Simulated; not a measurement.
Consider this model of amorphous Nb20O58 on bcc Nb (110). The frame is taken from a snapshot of dynamics held at 1035 K (mean kinetic temperature of the stretch 979 K), run with the CHGNet potential and a short-range wall. O atoms were pushed apart under 1.9 Å during the dynamics, to hinder bonds among them. The film was packed at a set density and make-up, and crystal atoms are held in the hot stages. The stretch lasted under a few ps.

```xyz
126
Lattice="9.9327 0.0000 0.0000 0.0000 9.3646 0.0000 0.0000 0.0000 21.1121" Properties=species:S:1:pos:R:3 pbc="T T T"
Nb     0.0396     9.1287    19.0658
Nb     1.3231     1.9411    20.8268
Nb     0.2085     4.7481     0.5074
Nb     2.0282     7.4096     0.4996
Nb     3.6257     0.1438     0.2733
Nb     5.3502     2.4239     0.4908
Nb     3.0282     4.3163     0.1884
Nb     4.7712     6.4893    20.6889
Nb     6.3320     9.1997     0.2930
Nb     8.6747     1.6145     0.4130
Nb     7.2992     4.8247     0.0373
Nb     8.6728     7.1508     0.0870
Nb     1.6554     0.0000     2.6412
Nb     0.0000     2.3412     2.6412
Nb     1.6554     4.6823     2.6412
Nb     0.0000     7.0235     2.6412
Nb     4.9663     0.0000     2.6412
Nb     3.3109     2.3412     2.6412
Nb     4.9663     4.6823     2.6412
Nb     3.3109     7.0235     2.6412
Nb     8.2772     0.0000     2.6412
Nb     6.6218     2.3412     2.6412
Nb     8.2772     4.6823     2.6412
Nb     6.6218     7.0235     2.6412
Nb     0.0000     0.0000     4.9823
Nb     1.6554     2.3412     4.9823
Nb     0.0000     4.6823     4.9823
Nb     1.6554     7.0235     4.9823
Nb     3.3109     0.0000     4.9823
Nb     4.9663     2.3412     4.9823
Nb     3.3109     4.6823     4.9823
Nb     4.9663     7.0235     4.9823
Nb     6.6218     0.0000     4.9823
Nb     8.2772     2.3412     4.9823
Nb     6.6218     4.6823     4.9823
Nb     8.2772     7.0235     4.9823
Nb     1.0835     8.6304     7.6634
Nb     9.8441     2.0952     7.3555
Nb     1.6825     4.8836     7.3279
Nb     9.4419     6.1159     9.4162
Nb     4.7672     9.2503     7.1184
Nb     2.9203     2.0528     7.6818
Nb     4.8126     4.0688     7.9585
Nb     3.4579     6.9963     8.4944
Nb     8.1262     8.9934     7.3545
Nb     6.8215     2.1892     7.3457
Nb     7.9778     4.7380     7.0822
Nb     6.3304     6.5203     7.3581
Nb     6.3052     4.6514    17.7246
Nb     4.4411     0.6183    16.3028
Nb     8.0306     2.8940    13.0221
Nb     8.8791     8.3396    16.4005
Nb     1.3414     0.6708    16.6356
Nb     2.0634     5.0541    13.3133
Nb     8.3454     6.9991    11.9459
Nb     4.4886     7.4047    12.1149
Nb     6.4941     1.2987    18.3785
Nb     9.4313     0.6751    13.9162
Nb     9.7377     4.4177    11.6375
Nb     4.2009     3.4203    16.1416
Nb     7.3805     1.7361    15.8341
Nb     3.3130     8.6755    13.9218
Nb     0.1402     7.1593    13.8063
Nb     6.1277     0.4313    13.5870
Nb     3.6545     5.0624    10.4449
Nb     1.3704     2.9463    14.9396
Nb     7.0753     4.2753    10.4147
Nb     8.6926     4.8509    15.7980
O      7.4127     3.9663    14.6830
O      3.1212     4.2659    14.9790
O      6.4190     8.5214     8.2910
O      0.2119     6.5086    11.1756
O      8.0701     0.2136    17.8694
O      6.3453     5.8947    19.3127
O      7.5072     9.2835    14.9336
O      8.4552     8.9259    20.3942
O      9.6405     1.7936    19.4928
O      1.9773     4.7728    11.2618
O      5.2230     9.1510    17.8215
O      9.3672     1.2144    15.9383
O      3.5173     7.6060    10.3769
O      8.3245     6.8313     7.4094
O      8.5873     2.9397    10.6963
O      6.3967     1.9254    12.1665
O      0.0690     3.8763     8.4082
O      9.7584     8.6838    12.5043
O      3.1516     9.2598     8.2520
O      7.4435     6.4719    10.0652
O      0.4147     7.1747    20.0958
O      0.2332     5.0283    13.8853
O      2.6744     6.0781    20.2915
O      7.5751     2.9338    17.7683
O      7.4671     5.0416    12.3039
O      4.8700     1.8777     8.2701
O      8.4949     6.9309    14.9972
O      6.5374     8.0536    12.4581
O      5.1464     3.9076    10.2662
O      0.2745     3.9597    16.5040
O      7.1234     2.5165    20.3863
O      1.5492     0.8481    14.3674
O      2.0543     9.3295    20.0506
O      2.6545     8.7474    16.0821
O      5.0500     4.6075    20.9256
O      4.2826     5.5427    12.8453
O      5.2834     3.1524    18.4080
O      8.0144     1.1503     8.6917
O      1.3676     6.3197     8.7247
O      5.3327     2.0451    14.9038
O      4.9028     8.4707    20.1175
O      1.6345     4.0100    20.0165
O      6.8502     3.6784     8.6302
O      2.2376     6.8561    14.3854
O      0.0661     2.5824    13.0219
O      0.5300     8.1192    17.5801
O      2.9258     1.9135    16.5575
O      8.1651     5.5567    17.4719
O      6.6798     6.9433     0.3058
O      5.0887     8.2814    14.7861
O      1.1954     1.3435     8.5908
O      5.2046     5.9450     8.9269
O      2.6921     3.8221     9.0495
O      8.7649     5.1315    19.9844
O      9.4711     8.3014     8.8190
O      4.9496     5.3352    16.5435
O      3.5205     2.0372    20.5405
O      4.4202     0.2048    12.3667
```

Method: PBE, scalar-relativistic without spin-orbit coupling (plane waves to 420 eV, PAW). Sampling: a 2×2×1 Γ-centred mesh; Fermi-Dirac width 0.1 eV; no spin polarisation.

### Question
What static pressure (without the ions' kinetic part) does the frame have on this sampling and cutoff?

### Answer
-0.91 GPa

### Question
Which atoms bear the largest forces, and how large is the r.m.s. force component?

### Answer
Nb54 (5.08 eV/Å along [0.93, 0.34, -0.14]), Nb60 (4.95 eV/Å along [0.93, -0.13, 0.33]), Nb48 (4.64 eV/Å along [-0.50, 0.84, 0.21]), Nb4 (4.60 eV/Å along [-0.79, -0.13, -0.60]), Nb47 (4.51 eV/Å along [0.85, -0.42, 0.32]), Nb51 (4.24 eV/Å along [-0.97, -0.24, -0.09]), Nb55 (3.90 eV/Å along [-0.93, 0.22, -0.28]), O70 (3.77 eV/Å along [-0.82, 0.01, -0.57]). The r.m.s. component is 1.29 eV/Å.
